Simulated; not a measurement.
The reference is ZnCu2SnS4 (space group I-4, No. 82; a = 5.374 Å, c = 10.754 Å).

One thing is altered: a hydrostatic pressure of 3 GPa.

Levels (PAW, earlier PAW set): PBEsol (420 eV, no spin-orbit coupling); r2SCAN (500 eV, no spin-orbit coupling).

The geometry is relaxed with PBEsol.

- PBEsol lowest conduction level above the VBM at special points: Γ 0.20 eV; X 0.56 eV; G 0.82 eV; R 0.82 eV
- PBEsol pressure: 3.00 GPa
- PBEsol width of the top valence band: 1.06 eV

With r2SCAN at the same geometry, the lowest conduction level above the VBM at special points goes from Γ 0.20 eV; X 0.56 eV; G 0.82 eV; R 0.82 eV to Γ 0.56 eV; X 0.84 eV; G 1.09 eV; R 1.09 eV; the pressure goes up by 1.72 GPa to 4.72 GPa; the width of the top valence band shrinks by 0.03 eV to 1.03 eV.

Single points use the geometry relaxed with PBEsol. Their cutoffs differ, which shifts pressures a little. The levels and masses belong to the bands next to the band gap. Load acts through the strain it causes; cell and atoms are relaxed under it. Whether these cells are dynamically stable was not tested. All final runs are without spin polarisation.
